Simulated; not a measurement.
**Stackings of In-slab on WSe2**

Shifts are of the upper layer in fractions of its own cell; each row is held in its registry by symmetry or ends near it. The vacuum step is the top level less the bottom one. Sheets (WSe2 trigonal-prismatic (1H); In-slab: four close-packed layers of In, stacked ABCA as in an fcc metal; layers strained to one cell).

Methods: PBE+D3(BJ) (plane waves to 420 eV, PAW); PBE (plane waves to 420 eV, PAW); r2SCAN (plane waves to 500 eV, PAW). Geometries and values that name no level are of the first. No spin–orbit coupling; with elements this heavy it can move edges by tenths of an eV. A dipole correction is on.

```csv
registry and contact,space group,spacing (Å),energy over the lowest (meV/Å²),vacuum step (eV)
"antiparallel, no shift, started at 2.9 Å; facing atoms over hollows or bridges",P3m1,3.00,0.0,-0.32
"antiparallel, shifted by (1/3,2/3), started at 2.9 Å; facing atoms over hollows or bridges",P3m1,[?],[?],-0.31
"parallel, no shift, started at 2.9 Å; facing atoms over hollows or bridges",P3m1,3.07,2.4,-0.32
"parallel, shifted by (1/3,2/3), started at 2.9 Å; facing atoms over hollows or bridges",P3m1,3.07,1.9,-0.31
"parallel, shifted by (2/3,1/3), started at 2.9 Å; facing In atop Se",P3m1,3.24,4.6,-0.13
```

**Question.** Fill in the missing entries.

**Answer.** 
- antiparallel, shifted by (1/3,2/3), started at 2.9 Å; facing atoms over hollows or bridges, energy over the lowest (meV/Å²): 3.0
- antiparallel, shifted by (1/3,2/3), started at 2.9 Å; facing atoms over hollows or bridges, spacing (Å): 3.10
